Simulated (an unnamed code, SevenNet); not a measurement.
For CsCl-type TiCo, the machine-learned potential SevenNet-0 (trained on PBE and PBE+U data) gives:

```
Quantity                                 Result
-------------------------------  --------------
equilibrium lattice constant a          2.979 Å
zone-centre TO phonon frequency        148 cm⁻¹
elastic constant C11                    189 GPa
elastic constant C44                   52.6 GPa
Voigt–Reuss–Hill shear modulus         31.7 GPa
enthalpy of formation            -0.446 eV/atom
```

### Question
What does r²SCAN in the unnamed code (plane waves, PAW) give for the same quantities?

### Answer

- lattice constant a: 2.951 Å (decreases by 0.9 %)
- zone-centre TO phonon frequency: 228 cm⁻¹ (increases by 54 %)
- elastic constant C11: 221 GPa (rises by 17 %)
- elastic constant C44: 60.5 GPa (increases by 15 %)
- Voigt–Reuss–Hill shear modulus: 39.4 GPa (grows by 24 %)
- formation enthalpy: -0.271 eV/atom (moves by +0.175 eV/atom)

For comparison: lattice constant a 2.995 Å (measured, room temperature, no zero-point or thermal correction; as tabulated in Yamada et al. (2019), arXiv:1910.09660); formation enthalpy -0.428 ± 0.009 eV/atom (measured, 298 K, copied from a table, unchecked, not corrected to a static lattice; as tabulated in Wang et al. (2021), doi:10.1038/s41598-021-94550-5).

Changes are worked out from the printed values.

Unless a cell is named, each level is at its own relaxed cell (SevenNet-0 13.21, r²SCAN 12.85 Å³/atom).

The crystal itself was run without spin with r²SCAN.

The unnamed code's density-functional and Hartree–Fock values are scalar-relativistic unless marked +SOC, with PAW data made under PBE.

The unnamed code is a first-principles code.
